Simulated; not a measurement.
Structures of equal composition on the (113) surface of silicon: 1 pair of surface atoms bonded, Cl on 3 of 4 dangling bonds, none on a paired Si at depth 0.0 Å; 1 pair of surface atoms bonded, Cl on 3 of 4 dangling bonds, none on a one-bond Si at depth 0.4 Å. The slabs share one bottom face, and each structure is named by its start. These are constructed structures in small cells; real faces may alloy, dewet or reconstruct in larger ones, and not all known structures of the face are among them. Slabs of about 17 Å, Fermi-Dirac smearing of 0.025 eV. Bottom of the slabs: built like the top, H on every dangling bond, free. Relaxed from the named starts with such symmetry as they have, on meshes of like density; energies extrapolated to zero smearing; spin only where a row says so; no spin-orbit coupling, no U. The cell that was run is made of two 1x1 cells; the moments and the counts of pairs and dangling bonds are for this doubled cell, the energies for one 1x1 cell. Brackets mark spin-polarised runs, whose order is one that fits the doubled cell. Where a second, spin-polarised start was run, the lower counts.

The numbers are results of PBE (plane waves to 420 eV, PAW), not measurements.

Task: Rank these by energy per 1x1 cell (lowest first), as PBE gives it.

Result: 1 pair of surface atoms bonded, Cl on 3 of 4 dangling bonds, none on a one-bond Si at depth 0.4 Å (0.000 eV [spin, 1.0 μB a cell], gap 0.57 eV on the mesh), 1 pair of surface atoms bonded, Cl on 3 of 4 dangling bonds, none on a paired Si at depth 0.0 Å (0.011 eV [spin, 1.0 μB a cell], gap 0.33 eV on the mesh)
